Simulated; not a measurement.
The starting structures come from a database of crystals and need not be the phases stable at ambient conditions.

# Evanescent states of Nb₃SBr₇ (P3m1, not sure to be the ambient phase, 11 atoms a cell, 24.8 Å³ an atom) along the normal of (001)

Method: r2SCAN (plane waves, PAW).

No gap correction and no spin-orbit coupling.

Energies count from the valence-band top; κ is the least over a 6×6 mesh across the current.

```tsv
E (eV)	κ (1/Å)	where
0.03	0.222	off Γ
0.09	0.279	off Γ
0.15	0.306	off Γ
0.21	0.316	off Γ
0.27	?	Γ
0.33	?	Γ
0.39	0.279	Γ
0.45	?	Γ
0.51	?	Γ
0.57	?	Γ
0.63	?	Γ
0.69	?	Γ
0.75	0.194	Γ
0.81	0.170	Γ
0.87	0.137	Γ
0.93	0.084	Γ
```

Task: Some entries are withheld; supply them.

Result: 
- 0.27, κ (1/Å): 0.304
- 0.33, κ (1/Å): 0.291
- 0.45, κ (1/Å): 0.268
- 0.51, κ (1/Å): 0.256
- 0.57, κ (1/Å): 0.244
- 0.63, κ (1/Å): 0.230
- 0.69, κ (1/Å): 0.213
